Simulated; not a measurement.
A self-consistent single point of Fe (Im-3m, 1 atom in the cell) with the unnamed code

Level of theory: PBE (plane waves, PAW; the unnamed code).

The input file:

Unnamed-code input:
```yaml
# Fe
crystal:
  lattice:
    - [-1.43500000, 1.43500000, 1.43500000]
    - [1.43500000, -1.43500000, 1.43500000]
    - [1.43500000, 1.43500000, -1.43500000]
  atoms:
    - { symbol: Fe, position_ang: [0.00000000, 0.00000000, 0.00000000], spin: 2.5 }
kpoints:
  mp_grid: { grid: [11, 11, 11] }
hamiltonian:
  xc: pbe
  pseudopotentials: { kind: paw }
magnetization:
  spin_polarized: true
scf:
  occupations: { method: fermi_dirac, width: 0.1 }
output:
  forces: true
  eigenvalues: true
  stress: true
```

Output (repeated stretches shortened):

```
WARN basis.ecutwfc = 420 eV, the default
WARN dft: RAYON_NUM_THREADS=1 ignored (pool sized by the plan → 1); use --threads N
Pseudopotentials: kind: paw
Pseudopotential: Fe, paw, valence charge 16
Crystal: 1 atoms, lattice volume = 11.820 Å³
Basis set: ecut = 420 eV, 225 PW (Γ), exchange–correlation on 36×36×36 points (8 copies of the dense FFT grid, shifted against one another)
Bands: 14, of which v1, the nominal top of the filled ones, is band 8 counted from 1 (7 counted from 0)
Symmetry: 48 space group operations
Space group: Im-3m (ITA 229), of the structure as read, at distance tolerance 2.3e-5 Å
Magnetic group: BNS 229.140 (UNI 1642), of the structure as read, at distance tolerance 2.3e-5 Å
k-points: 56 of 1331
Initial density: superposition of atomic densities (chi_scale 0.1, normalization cell)
Starting moments: Σ|m| = 2.5 μB on 1 of 1 site
Initial wavefunctions: pseudopotential atomic-orbital guess
Eigensolver: davidson
Functional: x = pbe(κ = 0.804, μ = 0.2195149727645171), c = pbe(β = 0.06672455060314922)
SCF iter   1: F=—  HF=-4480.541548 eV  |F-HF|=—  |Δ(HF+E_count)|=         —  Δρ=7.38e-2 (↑7.09e-2 ↓7.38e-2)  dr2=1.48e0  dr2_m=6.32e-2  M=2.166 μB ∫|m|=2.203 μB  β_m=0.30  ethr=3.10e-3  ⟨swp⟩=4.5  Hψ=7398  notcnv=0
Mixer restart at iter 1: flushing history
all-band conjugate gradients solve this SCF's bands
preconditioner: auto → none
SCF iter   2: F=—  HF=-4479.936387 eV  |F-HF|=—  |Δ(HF+E_count)|=   6.05e-1  Δρ=4.59e-2 (↑4.59e-2 ↓2.47e-2)  dr2=4.53e-2  dr2_m=1.24e-1  M=2.347 μB ∫|m|=2.416 μB  β_m=0.28  ethr=3.10e-3  ⟨swp⟩=3.0  Hψ=3927  notcnv=0  defer=46
SCF iter   3: F=—  HF=-4480.124978 eV  |F-HF|=—  |Δ(HF+E_count)|=   1.89e-1  Δρ=2.29e-2 (↑2.29e-2 ↓2.11e-2)  dr2=3.87e-3  dr2_m=4.92e-2  M=2.295 μB ∫|m|=2.371 μB  β_m=0.59  ethr=2.83e-4  ⟨swp⟩=2.8  Hψ=3207  notcnv=0  defer=46
SCF iter   4: F=—  HF=-4480.459311 eV  |F-HF|=—  |Δ(HF+E_count)|=   3.34e-1  Δρ=1.37e-2 (↑1.37e-2 ↓3.34e-3)  dr2=1.84e-2  dr2_m=5.24e-3  M=2.276 μB ∫|m|=2.384 μB  β_m=0.80  ethr=2.42e-5  ⟨swp⟩=2.2  Hψ=3155  notcnv=0  defer=46
SCF iter   5: F=—  HF=-4480.490856 eV  |F-HF|=—  |Δ(HF+E_count)|=   3.15e-2  Δρ=5.88e-3 (↑5.88e-3 ↓1.97e-3)  dr2=4.84e-3  dr2_m=4.26e-4  M=2.265 μB ∫|m|=2.386 μB  β_m=0.81  ethr=2.42e-5  ⟨swp⟩=2.3  Hψ=3048  notcnv=0  defer=50
SCF iter   6: F=—  HF=-4480.490000 eV  |F-HF|=—  |Δ(HF+E_count)|=   8.56e-4  Δρ=2.76e-4 (↑1.12e-4 ↓2.76e-4)  dr2=3.94e-6  dr2_m=3.04e-6  M=2.255 μB ∫|m|=2.378 μB  β_m=0.91  ethr=2.42e-5  ⟨swp⟩=2.3  Hψ=2461  notcnv=0  defer=52
SCF iter   7: F=—  HF=-4480.490007 eV  |F-HF|=—  |Δ(HF+E_count)|=   6.62e-6  Δρ=1.95e-4 (↑1.95e-4 ↓1.18e-4)  dr2=6.01e-7  dr2_m=2.62e-6  M=2.255 μB ∫|m|=2.379 μB  β_m=0.95  ethr=2.47e-8  ⟨swp⟩=2.0  Hψ=2526  notcnv=0  defer=52
SCF iter   8: F=—  HF=-4480.490007 eV  |F-HF|=—  |Δ(HF+E_count)|=   9.56e-8  Δρ=6.04e-5 (↑3.09e-5 ↓6.04e-5)  dr2=1.03e-7  dr2_m=2.20e-7  M=2.255 μB ∫|m|=2.379 μB  β_m=0.98  ethr=3.75e-9  ⟨swp⟩=2.3  Hψ=2240  notcnv=0  defer=52
SCF iter   9: F=—  HF=-4480.490007 eV  |F-HF|=—  |Δ(HF+E_count)|=   1.26e-8  Δρ=1.55e-5 (↑1.55e-5 ↓8.54e-6)  dr2=6.81e-9  dr2_m=1.43e-8  M=2.255 μB ∫|m|=2.379 μB  β_m=0.99  ethr=6.43e-10  ⟨swp⟩=2.0  Hψ=1986  notcnv=0  defer=52
SCF iter  10: F=-4480.490007 eV  HF=-4480.490007 eV  |F-HF|=1.36e-11  |Δ(HF+E_count)|=   2.89e-9  Δρ=6.45e-7 (↑4.97e-7 ↓6.45e-7)  dr2=1.75e-11  dr2_m=1.30e-11  M=2.255 μB ∫|m|=2.379 μB  ethr=4.25e-11  ⟨swp⟩=3.8  Hψ=5149  notcnv=0
SCF 1 converged in 10 iterations: F = -4480.490007 eV  dr2 = 1.75e-11
SCF converged after 10 iterations
Magnetization: 2.2549 μB (9.1274 up, 6.8726 down)
Absolute magnetization: 2.3793 μB (∫|ρ↑−ρ↓|, with the PAW one-centre terms)
Spin contamination: 0.0407 ħ² per cell (⟨S²⟩ above its minimum at these occupations)
Per-site moments (μB) at R_I (Å): [(2.306894926375537, 1.0252658249053024)]
Free energy (F): -4480.490007 eV
Harris-Foulkes:  -4480.490007 eV  (|F-HF|=1.36e-11)
Internal energy: -4480.457160 eV  (E = F + TS)
E sigma→0 (E₀):  -4480.473583 eV
Entropy (-TS):   -0.032846 eV (-32.846 meV/atom)
Fermi energy:    17.634763 eV
--- Per-component energies (eV) ---
  E_band       = -224.468444
  E_kinetic    = 349.313704
  E_local      = -2112.889594  (includes V_loc(G=0)·N_el)
  E_nonlocal   = 219.023889
  E_hartree    = 885.261615
  E_xc         = -117.473521
  E_vxc        = -151.239518  (∫ρ·V_xc dr)
  E_paw        = -1366.526812  (= ΣΔE_a)
  E_vpaw       = -299.200920  (= ΣTr[D̂ρ^β])
  E_aug_tail   = 0.000788  (compensation charges beyond the density's cutoff)
  E_ewald      = -2337.167230
  E_smearing   = -0.032846  (= −TS)
  E_closure    = -0.000000  (closes the sum)
  Σ components = -4480.490007   (vs F -4480.490007, Δ=0.00e0)
--- Forces (eV/Å), atoms counted from 1 ---
  atom   1  Fe    -0.00000000    -0.00000000    -0.00000000
  max |Σ_I F_I| component: 1.17e-31 eV/Å
--- Stress (GPa, compression-positive) ---
       -6.384730      -0.000000      -0.000000
       -0.000000      -6.384730       0.000000
       -0.000000       0.000000      -6.384730
  P = ⅓ Tr σ = -6.3847 GPa (-63.847 kbar)
  The stress holds the Pulay correction. Without it, at fixed plane waves, as pw.x and ABINIT print it: P = -6.4763 GPa
--- Band table (eV; the first three rows and the last of 112) ---
  k-point 0 ↑: bands = ["-70.4002", "-36.2248", "-36.2248", "-36.2248", "9.3473", "15.4105", "15.4105", "15.4105", "16.5610", "16.5610", "41.6659", "41.6659", "41.6659", "46.8638"]
  k-point 1 ↑: bands = ["-70.3949", "-36.2540", "-36.2346", "-36.2248", "9.6787", "15.3235", "15.4004", "15.5838", "16.4802", "16.5682", "39.7956", "41.1881", "41.4801", "45.8494"]
  k-point 2 ↑: bands = ["-70.3806", "-36.3316", "-36.2606", "-36.2247", "10.6135", "15.0951", "15.3199", "16.0688", "16.3790", "16.5931", "36.0241", "39.5792", "41.1034", "42.9096"]
  k-point 55 ↓: bands = ["-67.5560", "-33.8368", "-33.8314", "-33.8314", "14.9153", "14.9458", "19.8037", "19.8037", "19.9322", "26.5335", "27.8259", "27.8259", "33.9538", "34.5521"]
```

The run converged in 10 iterations.

The starting cell has typed, rounded lattice constants, without a prior relaxation at this level. With one magnetic atom in the cell only a parallel order is possible. With a pressure of about -6 GPa the cell is away from its equilibrium volume at this level. The unnamed code's pressure includes its estimate of the finite-basis (Pulay) stress.
